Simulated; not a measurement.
Start of a relaxation of (Si)5/(AlP)7 zinc blende (110) superlattice on Si:

```
CELL_PARAMETERS angstrom
      3.86904     0.00000     0.00000
      0.00000     5.46735     0.00000
      0.00000     0.00000    23.38260
ATOMIC_POSITIONS crystal
  Si 0.00000 0.00000 0.00000
  Si 0.50000 0.25000 0.00000
  Si 0.50000 0.50000 0.08273
  Si 0.00000 0.75000 0.08273
  Si 0.00000 0.00000 0.16547
  Si 0.50000 0.25000 0.16547
  Si 0.50000 0.50000 0.24820
  Si 0.00000 0.75000 0.24820
  Si 0.00000 0.00000 0.33093
  Si 0.50000 0.25000 0.33093
  Al 0.50000 0.50000 0.41418
  P  0.00000 0.75000 0.41418
  Al 0.00000 0.00000 0.49794
  P  0.50000 0.25000 0.49794
  Al 0.50000 0.50000 0.58170
  P  0.00000 0.75000 0.58170
  Al 0.00000 0.00000 0.66547
  P  0.50000 0.25000 0.66547
  Al 0.50000 0.50000 0.74923
  P  0.00000 0.75000 0.74923
  Al 0.00000 0.00000 0.83299
  P  0.50000 0.25000 0.83299
  Al 0.50000 0.50000 0.91675
  P  0.00000 0.75000 0.91675
```

Calculation: PBE (plane waves to 420 eV, PAW). No spin–orbit coupling. Its k-point mesh 6×5×1, Fermi–Dirac width 0.01 eV.

Held fixed: cell quantities a, b, angles; free forces relaxed under 0.02 eV/Å.

Task: What does it relax into, and how much energy is released?

Result: The energy falls by 0.169 eV, and the end has space group Pmm2, which the start had and the run cannot lower.

```
CELL_PARAMETERS angstrom
      3.86904     0.00000     0.00000
      0.00000     5.46735     0.00000
      0.00000     0.00000    23.40716
ATOMIC_POSITIONS crystal
  Si 0.00000 0.98387 0.00097
  Si 0.50000 0.23184 0.99995
  Si 0.50000 0.47339 0.08323
  Si 0.00000 0.72304 0.08237
  Si 0.00000 0.97488 0.16547
  Si 0.50000 0.22477 0.16547
  Si 0.50000 0.47339 0.24770
  Si 0.00000 0.72304 0.24856
  Si 0.00000 0.98387 0.32996
  Si 0.50000 0.23184 0.33098
  Al 0.50000 0.50652 0.41383
  P  0.00000 0.76373 0.41400
  Al 0.00000 0.01866 0.49763
  P  0.50000 0.26952 0.49907
  Al 0.50000 0.51750 0.58223
  P  0.00000 0.76918 0.58144
  Al 0.00000 0.01714 0.66547
  P  0.50000 0.26871 0.66547
  Al 0.50000 0.51750 0.74871
  P  0.00000 0.76918 0.74949
  Al 0.00000 0.01866 0.83330
  P  0.50000 0.26952 0.83187
  Al 0.50000 0.50652 0.91710
  P  0.00000 0.76373 0.91693
```
